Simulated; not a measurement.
A computed series for Cu3N: alloy series

The parent structure is Cu$_{3}$N (space group Pm-3m, No. 221; a = 3.7649 Å).

The other end (x = 1) is Ga3N (space group Pm-3m, No. 221; a hypothetical phase, not in the database extracts checked): 19.65 Å³/atom, gap zero; this end may not be an ambient phase.

Ga replaces a fraction x of Cu; each row is one arrangement (x, atoms in the cell, starting space group or random), fully relaxed.

Calculations: unnamed code, PBEsol, PAW, cutoff 420 eV, without spin-orbit coupling.

Notes on the quantities. mixing energy: to 0.01 eV only: unlike meshes or grids; against an end that may be hypothetical; deviation of the volume from the linear: Vegard-type) interpolation.

```json
[
 {"change": "base", "mixing energy": "–", "shortest interatomic distance": "188.2 pm", "density": "6.37 g/cm³", "deviation of the volume from the linear": "–"},
 {"change": "x(Ga) = 0.167, 8 atoms, P4/mmm", "mixing energy": "+0.07 eV/atom", "shortest interatomic distance": "185.2 pm", "density": "6.04 g/cm³", "deviation of the volume from the linear": "-0.8 %"},
 {"change": "x(Ga) = 0.333, 8 atoms, Pmm2", "mixing energy": "-0.13 eV/atom", "shortest interatomic distance": "181.0 pm", "density": "5.77 g/cm³", "deviation of the volume from the linear": "-1.7 %"},
 {"change": "x(Ga) = 0.333, 8 atoms, Pmma", "mixing energy": "-0.05 eV/atom", "shortest interatomic distance": "182.3 pm", "density": "5.57 g/cm³", "deviation of the volume from the linear": "+1.8 %"},
 {"change": "x(Ga) = 0.5, 8 atoms, Cmmm", "mixing energy": "-0.24 eV/atom", "shortest interatomic distance": "182.8 pm", "density": "5.84 g/cm³", "deviation of the volume from the linear": "-7.8 %"},
 {"change": "x(Ga) = 0.5, 8 atoms, R-3m", "mixing energy": "-0.01 eV/atom", "shortest interatomic distance": "184.4 pm", "density": "5.40 g/cm³", "deviation of the volume from the linear": "-0.3 %"},
 {"change": "x(Ga) = 0.5, 8 atoms, Pmmm", "mixing energy": "+0.02 eV/atom", "shortest interatomic distance": "180.3 pm", "density": "5.03 g/cm³", "deviation of the volume from the linear": "+7.1 %"},
 {"change": "x(Ga) = 0.667, 4 atoms, P4/mmm", "mixing energy": "+0.01 eV/atom", "shortest interatomic distance": "183.0 pm", "density": "5.02 g/cm³", "deviation of the volume from the linear": "+2.3 %"}
]
```

Each cell is one ordered arrangement of few atoms, which overstates ordering effects compared with a random alloy. No phonon test of stability was made. The final runs are not spin-polarised. Ga3Cu3N2 has a high density of states at the Fermi level and may be magnetic at this level. Under x(Ga) = 0.333, 8 atoms, Pmm2, x(Ga) = 0.333, 8 atoms, Pmma and x(Ga) = 0.5, 8 atoms, Cmmm and more the cell changed shape so far that it is another structure. Gaps under 0.05 eV, about the width of the smearing, are given as zero. A zero or small gap of Cu3N and GaCu2N can be the functional's error rather than a property of the material.
